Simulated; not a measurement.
Take BN in the zinc blende structure (space group F-43m, No. 216; a = 3.624 Å) as the base. Axes: x, y, z lie along the cube axes.

All numbers come from PBE (PAW, scalar-relativistic without spin-orbit coupling), earlier PAW set.

For the base:

```
Quantity      Value
--------  ---------
Pressure  -0.01 GPa
Band gap    4.46 eV
```

Perturbation: uniaxial strain ε_xx = −0.67 %, all other strain components held at zero, atoms relaxed at fixed cell.

How does this affect the pressure?

The pressure (mean of the normal stresses, compression positive) rises by 2.523 GPa to 2.52 GPa.

How does this affect the energy relative to the base?

The energy rises by 0.7 meV/atom.

How does this affect the band gap?

The band gap drops by 0.11 eV (4.46 eV → 4.35 eV).

Semilocal Kohn–Sham gaps tend to fall short of experiment. Whether these cells are dynamically stable was not tested.
